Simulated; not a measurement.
A periodic model of amorphous Si30N41Y:

```xyz
72
Lattice="9.4154 0.0000 0.0000 0.0000 9.4154 0.0000 0.0000 0.0000 9.4154" Properties=species:S:1:pos:R:3 pbc="T T T"
Si     7.7708     2.7677     6.0548
Si     7.2200     0.6202     7.4836
Si     1.5966     3.9404     5.7688
Si     6.9024     6.7641     1.6548
Si     9.3086     9.1812     2.3575
Si     4.1522     2.0141     0.7194
Si     3.7583     7.5841     4.6560
Si     4.9189     0.2548     4.3937
Si     8.4623     6.4965     3.5244
Si     2.5009     8.7140     6.4107
Si     3.5037     2.7037     3.4592
Si     6.9001     0.9998     2.0202
Si     2.2980     1.9966     7.7304
Si     0.7747     6.7284     5.2031
Si     3.6569     6.5713     0.8806
Si     8.0448     5.5542     8.5718
Si     3.8421     4.3512     8.1113
Si     2.9710     9.1995     2.0058
Si     1.6637     6.2132     7.9090
Si     6.1751     3.5031     8.5651
Si     7.1326     7.7070     8.0009
Si     5.9528     3.0903     3.8876
Si     4.7066     9.3267     9.0950
Si     4.5043     5.5280     3.0402
Si     0.3241     3.7396     0.0286
Si     1.4925     4.7446     2.8587
Si     7.9692     3.9442     1.9431
Si     0.3313     1.2601     5.4483
Si     7.9608     9.0827     4.5470
Si     6.0545     5.3369     6.0190
N      1.3665     5.5494     6.3065
N      8.3813     0.6811     1.2717
N      5.5527     0.9780     0.8706
N      7.1173     2.6291     2.6838
N      0.0181     0.4305     3.9787
N      7.3028     6.8055     0.0238
N      0.3268     5.3431     8.7001
N      0.0855     2.9626     5.7944
N      6.5287     0.0984     3.6764
N      6.7834     3.9237     5.1889
N      1.3756     8.7674     1.7242
N      2.0872     7.7644     5.0183
N      0.3203     3.9633     1.7572
N      1.7041     0.8779     6.4613
N      1.7761     7.8911     7.7272
N      0.5200     5.7504     3.8047
N      7.4307     5.4069     2.6564
N      5.8800     8.9165     7.9183
N      7.6721     4.0253     0.0852
N      8.1479     7.7778     2.4565
N      2.1633     3.6251     4.0966
N      3.4930     1.1541     8.6908
N      4.6616     3.4740     0.0071
N      8.5428     7.4500     5.0074
N      4.7161     3.8780     3.0239
N      7.2944     6.1769     7.0408
N      4.8471     6.1376     4.7257
N      3.1370     1.6719     2.0750
N      7.9115     0.9587     5.8415
N      1.0116     2.3746     8.8050
N      4.2235     8.8163     5.8118
N      3.9440     8.6964     3.3186
N      2.8796     5.7235     2.2790
N      8.3714     8.8578     7.8510
N      6.9662     2.3297     7.5860
N      5.2090     6.4083     1.7238
N      3.6939     8.2842     0.5953
N      4.7160     1.9387     4.4622
N      5.3660     4.5949     7.4068
N      3.0912     5.7136     8.8238
N      2.8050     3.4567     6.9886
Y      0.6635     0.0605     9.0753
```

All values below come from PBE, scalar-relativistic without spin-orbit coupling (plane waves to 420 eV, PAW).

It comes from a melt-quench run on a machine-learned potential (CHGNet), relaxed afterwards by DFT. N atoms were pushed apart under 1.9 Å during the dynamics, to hinder bonds among them. The hot cell started wider than the set density and was brought back towards it in steps. It is the lowest in DFT energy of 2 quenches. It is a model cell: composition and starting density were chosen by hand, and all elements were melted together. No dispersion term was used. Its density started from a set value of 3.06 and ended at 3.00 g/cm³. The quench (nominally 450 K/ps over its main leg) was far faster than any real one, so the model tends to hold more defects than a real film. One small periodic cell is one sample of the glass; other quenches scatter about these values. The volume was free in the relaxation, at fixed shape. Stress components on the final sampling reach 3.7 GPa. Cycles of charging lowered its energy after that relaxation.

Neighbours within Si-Si 2.60 Å, Si-N 2.18 Å, Si-Y 3.09 Å, N-N 1.70 Å, N-Y 2.87 Å, Y-Y 3.74 Å count as bonded. Two cations that share two anions don't count as bonded, nor two that share one unless they lie closer than Si-Si 2.38 Å, Si-Y 3.01 Å, Y-Y 3.64 Å.

Problem. Give the coordination numbers, mean bond lengths and angles.

Solution. 
The mean coordination of Si by anions comes out as 4.00 (30 with 4); 1 close contacts or bonds to cations besides and the mean coordination of N is 3.05 (39 with 3, 2 with 4). The mean coordination of Y by anions comes out as 5.00 (1 with 5); 1 close contacts or bonds to cations besides and the mean Si-N bond is 1.762 Å (spread 0.062 Å, 120 counted). The mean N-Y bond is 2.325 Å (spread 0.078 Å, 5 counted) and the bond angle at Si is mean 108.8°, spread 14.4°. The bond angle at N is mean 116.1°, spread 19.6° and the bond angle at Y comes out as mean 101.5°, spread 27.1°.

Problem. Which atoms depart from the most common coordination of their element?

Solution. Si13 has 5 (N71 1.71 Å, N60 1.72 Å, N52 1.75 Å, N44 1.79 Å, Y72 2.87 Å); N49 has 4 (Si16 1.83 Å, Si20 1.84 Å, Si27 1.88 Å, Si25 2.09 Å); N59 has 4 (Si2 1.81 Å, Si1 1.83 Å, Si29 1.83 Å, Si28 1.90 Å).

Problem. List the pairs of like atoms that count as bonded by the rules above.

Solution. There are none by these rules.

Problem. What Bader charges do the atoms carry, from a run on the zone centre alone?

Solution. Means (range): Si +3.07 e (+3.01 to +3.11), N -2.30 e (-2.37 to -2.20), Y +2.08 e (+2.08 to +2.08).
| atom | charge (e) |
|---|---|
| Si1 | +3.03 |
| Si2 | +3.05 |
| Si3 | +3.09 |
| Si4 | +3.09 |
| Si5 | +3.11 |
| Si6 | +3.09 |
| Si7 | +3.04 |
| Si8 | +3.08 |
| Si9 | +3.09 |
| Si10 | +3.06 |
| Si11 | +3.09 |
| Si12 | +3.04 |
| Si13 | +3.10 |
| Si14 | +3.11 |
| Si15 | +3.07 |
| Si16 | +3.03 |
| Si17 | +3.10 |
| Si18 | +3.07 |
| Si19 | +3.10 |
| Si20 | +3.05 |
| Si21 | +3.09 |
| Si22 | +3.09 |
| Si23 | +3.09 |
| Si24 | +3.07 |
| Si25 | +3.01 |
| Si26 | +3.09 |
| Si27 | +3.08 |
| Si28 | +3.04 |
| Si29 | +3.05 |
| Si30 | +3.02 |
| N31 | -2.34 |
| N32 | -2.20 |
| N33 | -2.31 |
| N34 | -2.32 |
| N35 | -2.33 |
| N36 | -2.37 |
| N37 | -2.31 |
| N38 | -2.30 |
| N39 | -2.27 |
| N40 | -2.31 |
| N41 | -2.22 |
| N42 | -2.34 |
| N43 | -2.30 |
| N44 | -2.31 |
| N45 | -2.20 |
| N46 | -2.37 |
| N47 | -2.33 |
| N48 | -2.31 |
| N49 | -2.31 |
| N50 | -2.30 |
| N51 | -2.31 |
| N52 | -2.31 |
| N53 | -2.31 |
| N54 | -2.27 |
| N55 | -2.36 |
| N56 | -2.23 |
| N57 | -2.25 |
| N58 | -2.30 |
| N59 | -2.34 |
| N60 | -2.23 |
| N61 | -2.29 |
| N62 | -2.33 |
| N63 | -2.24 |
| N64 | -2.20 |
| N65 | -2.30 |
| N66 | -2.29 |
| N67 | -2.31 |
| N68 | -2.31 |
| N69 | -2.31 |
| N70 | -2.33 |
| N71 | -2.33 |
| Y72 | +2.08 |
